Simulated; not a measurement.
## What biaxial strain +1.67 %, plane normal [111], relaxed out of plane does to TlCl

Take TlCl in the CsCl type structure (space group Pm-3m, No. 221; a = 3.900 Å) as the base. Axes: x, y, z lie along the cube axes.

The change: tensile biaxial strain of 1.67 % in the plane normal to [111], as in epitaxy on a mismatched substrate; the out-of-plane cell vector and the atoms relax.

Computed with PBE/PAW, no SOC. Settings: 9×9×9 k-points, 0.05 eV Fermi–Dirac smearing.

```csv
quantity,base,changed,shift
space group,Pm-3m (No. 221),R-3m (No. 166),–
shortest interatomic distance,337.8 pm,331.6 pm,-6.2 pm
energy relative to the base (free energy F),0 meV/atom,+1.3 meV/atom,+1.3 meV/atom
"pressure (mean of the normal stresses, compression positive)",0.00 GPa,-0.27 GPa,-0.27 GPa
band gap,2.20 eV,2.22 eV,+0.02 eV
gap character,–,direct at L,–
"valley order (the lowest conduction-band minima on the path, energy above the VBM, named in the base's zone)",X along ⟨100⟩ 2.20 eV; R along ⟨111⟩ 2.72 eV,X along [100] 2.22 eV; R along [111] 2.69 eV,–
out-of-plane strain,–,-1.83 %,–
ratio −ε⊥/ε∥,–,1.10,–
mean in-plane stress (compression positive),–,-0.4 GPa,–
```

Final structure (turned so that z lies along the plane normal):

```
CELL_PARAMETERS angstrom
      5.60764     0.00000     0.00000
      2.80382     4.85636     0.00000
      2.80382    -1.61879     2.21049
ATOMIC_POSITIONS crystal
  Tl 0.00000 0.00000 0.00000
  Cl 0.00000 0.50000 0.50000
```

Cost of the whole job for the changed cell (relaxation, final SCF and bands): roughly 18 core-seconds.

With Tl present, leaving out spin-orbit coupling can change the band edges. Stability against distortions was not tested. k-point labels follow each cell's own Brillouin zone.
